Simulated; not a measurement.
A self-consistent single point of the (001) slab of ZrC (cut from a parent of space group no. 225; 8 atoms in the cell) with the unnamed code.

Computed with PBE, PAW files (plane waves; the unnamed code).

The change in words: vacuum of 8 angstrom (first run: 14 Å). Reference geometry:
```
CELL_PARAMETERS angstrom
      3.33337     0.00000     0.00000
     -3.33337     3.33337     0.00000
      0.00000     0.00000    21.07120
ATOMIC_POSITIONS crystal
  C  0.00000 0.50000 0.44407
  C  0.00000 0.00000 0.33221
  C  0.00000 0.50000 0.66779
  C  0.00000 0.00000 0.55593
  Zr 0.00000 0.00000 0.44407
  Zr 0.00000 0.50000 0.33221
  Zr 0.00000 0.00000 0.66779
  Zr 0.00000 0.50000 0.55593
```

Reference input (self-consistent single point, DFT, PBE, plane waves, PAW files): basis.ecutwfc = 420 eV; kpoints.mp_grid.grid = 13 13 1; hamiltonian.xc = pbe; hamiltonian.pseudopotentials = {kind: paw} (the program's default PAW files); scf.occupations.method = fermi_dirac; scf.occupations.width = 0.1 eV. This run's input differs from it in these lines:

Unnamed-code input:
```diff
@@ -5,12 +5,12 @@
     - [-3.333372, 3.333372, 0.000000]
-    - [0.000000, 0.000000, 21.071198]
+    - [0.000000, 0.000000, 15.071199]
   atoms:
-    - { symbol: C, position: [1.000000, 0.500000, 0.444071] }
-    - { symbol: C, position: [0.000000, 0.000000, 0.332207] }
-    - { symbol: C, position: [1.000000, 0.500000, 0.667793] }
-    - { symbol: C, position: [0.000000, 0.000000, 0.555929] }
-    - { symbol: Zr, position: [0.000000, 0.000000, 0.444071] }
-    - { symbol: Zr, position: [1.000000, 0.500000, 0.332207] }
-    - { symbol: Zr, position: [0.000000, 0.000000, 0.667793] }
-    - { symbol: Zr, position: [1.000000, 0.500000, 0.555929] }
+    - { symbol: C, position: [1.000000, 0.500000, 0.421805] }
+    - { symbol: C, position: [0.000000, 0.000000, 0.265407] }
+    - { symbol: C, position: [1.000000, 0.500000, 0.734593] }
+    - { symbol: C, position: [0.000000, 0.000000, 0.578195] }
+    - { symbol: Zr, position: [0.000000, 0.000000, 0.421805] }
+    - { symbol: Zr, position: [1.000000, 0.500000, 0.265407] }
+    - { symbol: Zr, position: [0.000000, 0.000000, 0.734593] }
+    - { symbol: Zr, position: [1.000000, 0.500000, 0.578195] }
 basis:
```

The program printed (abridged):

```
SCF iter   1: F=—  HF=-17754.064567 eV  |F-HF|=—  |Δ(HF+E_count)|=         —  Δρ=1.17e-1  dr2=4.40e1  ethr=3.10e-3  ⟨swp⟩=6.5  Hψ=4952  notcnv=0  defer=1
all-band conjugate gradients solve this SCF's bands
preconditioner: auto → LDOS
SCF iter   2: F=—  HF=-17837.748029 eV  |F-HF|=—  |Δ(HF+E_count)|=    8.37e1  Δρ=3.24e-1  dr2=1.66e3  ethr=3.10e-3  ⟨swp⟩=12.9  Hψ=10117  notcnv=0  defer=31  recentre
   [... lines left out ...]
SCF iter   9: F=—  HF=-17743.738029 eV  |F-HF|=—  |Δ(HF+E_count)|=   1.72e-4  Δρ=7.98e-5  dr2=1.95e-4  ethr=2.63e-6  ⟨swp⟩=1.9  Hψ=1358  notcnv=0  defer=12
SCF iter  10: F=—  HF=-17743.738011 eV  |F-HF|=—  |Δ(HF+E_count)|=   1.83e-5  Δρ=8.41e-6  dr2=2.69e-7  ethr=3.05e-7  ⟨swp⟩=2.2  Hψ=1388  notcnv=0  defer=12
SCF iter  11: F=—  HF=-17743.738171 eV  |F-HF|=—  |Δ(HF+E_count)|=   1.60e-4  Δρ=4.52e-6  dr2=4.20e-8  ethr=1.56e-10  ⟨swp⟩=14.9  Hψ=7579  notcnv=0
SCF iter  12: F=-17743.738171 eV  HF=-17743.738171 eV  |F-HF|=6.51e-10  |Δ(HF+E_count)|=   8.43e-9  Δρ=1.45e-6  dr2=2.34e-9  ethr=6.57e-11  ⟨swp⟩=2.3  Hψ=4024  notcnv=0
SCF 1 converged in 12 iterations: F = -17743.738171 eV  dr2 = 2.34e-9
Free energy (F): -17743.738171 eV
Internal energy: -17743.692591 eV  (E = F + TS)
E sigma→0 (E₀):  -17743.715381 eV
Entropy (-TS):   -0.045580 eV (-5.698 meV/atom)
Fermi energy:    7.933877 eV
--- Forces (eV/Å), atoms counted from 1 ---
  atom   1  C      0.00000000     0.00000000    -0.53448858
  atom   2  C      0.00000000     0.00000000    -0.41044621
  atom   3  C      0.00000000     0.00000000     0.41044621
  atom   4  C      0.00000000     0.00000000     0.53448858
  atom   5  Zr     0.00000000     0.00000000     0.05802294
  atom   6  Zr     0.00000000     0.00000000     1.17197516
  atom   7  Zr     0.00000000     0.00000000    -1.17197516
  atom   8  Zr     0.00000000     0.00000000    -0.05802294
--- Stress (GPa, compression-positive) ---
       -5.022069       0.000000       0.000000
        0.000000      -5.022069       0.000000
        0.000000       0.000000      -4.019585
  P = ⅓ Tr σ = -4.6879 GPa (-46.879 kbar)
  The stress holds the Pulay correction. Without it, at fixed plane waves, as pw.x and ABINIT print it: P = -4.7554 GPa
```

The run converged in 12 iterations. Against the reference run the free energy hardly moves (within 1 meV/atom) and the largest force goes from 1.157 to 1.172 eV/Å.

The starting cell has typed, rounded lattice constants, without a prior relaxation at this level. The slab is cut from that crystal, and its faces are unrelaxed. Its lattice was rescaled by up to half a per cent. Spin polarisation is off, though cut faces can carry moments; the slab shows no gap. Forces in this geometry exceed 1 eV/Å.
